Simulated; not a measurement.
Base system: ZrSi$_{2}$ (space group Cmcm, No. 63).

```
CELL_PARAMETERS angstrom
      1.84434    -7.42919     0.00000
      1.84434     7.42919     0.00000
      0.00000     0.00000     3.66679
ATOMIC_POSITIONS crystal
  Si 0.94827 0.05173 0.75000
  Si 0.05173 0.94827 0.25000
  Si 0.24981 0.75019 0.75000
  Si 0.75019 0.24981 0.25000
  Zr 0.60584 0.39416 0.75000
  Zr 0.39416 0.60584 0.25000
```

The other end (x = 1) is TiSi2 (space group Cmcm, No. 63): 14.16 Å³/atom, gap zero.

Computed with plane-wave PAW DFT at the r2SCAN level (unnamed code 500 eV), no SOC.

Before the change:

```
Item                Value
---------------  --------
Volume per atom  16.75 Å³
```

Perturbation: Ti replaces 75.0 % of the Zr, ordered in a cell of 12 atoms (starting symmetry Amm2) and fully relaxed.

Tabulated Pauling electronegativity and covalent radius: Zr 1.33, 1.75 Å; Ti 1.54, 1.60 Å.

Starting cell:

```yaml
crystal:
  lattice:
    - [-3.54044, 0.00000, 0.00000]
    - [0.00000, 0.00000, -7.03889]
    - [1.77022, -7.13065, 0.00000]
  atoms:
    - { symbol: Si, position: [0.94827, 0.62500, 0.89655] }
    - { symbol: Si, position: [0.94827, 0.12500, 0.89655] }
    - { symbol: Si, position: [0.05173, 0.87500, 0.10345] }
    - { symbol: Si, position: [0.05173, 0.37500, 0.10345] }
    - { symbol: Si, position: [0.24981, 0.62500, 0.49961] }
    - { symbol: Si, position: [0.24981, 0.12500, 0.49961] }
    - { symbol: Si, position: [0.75019, 0.87500, 0.50039] }
    - { symbol: Si, position: [0.75019, 0.37500, 0.50039] }
    - { symbol: Ti, position: [0.60584, 0.62500, 0.21168] }
    - { symbol: Zr, position: [0.60584, 0.12500, 0.21168] }
    - { symbol: Ti, position: [0.39416, 0.87500, 0.78832] }
    - { symbol: Ti, position: [0.39416, 0.37500, 0.78832] }
```

Question: Estimate the effect on the mixing energy and volume per atom.

Answer: The mixing energy amounts to +0.02 eV/atom (to 0.01 eV only: unlike meshes or grids); the volume per atom shrinks by 1.90 Å³ (16.75 Å³ → 14.85 Å³).

These are small ordered cells, not random alloys; other orderings at the same x differ. Whether these cells are dynamically stable was not tested. The final runs are not spin-polarised.
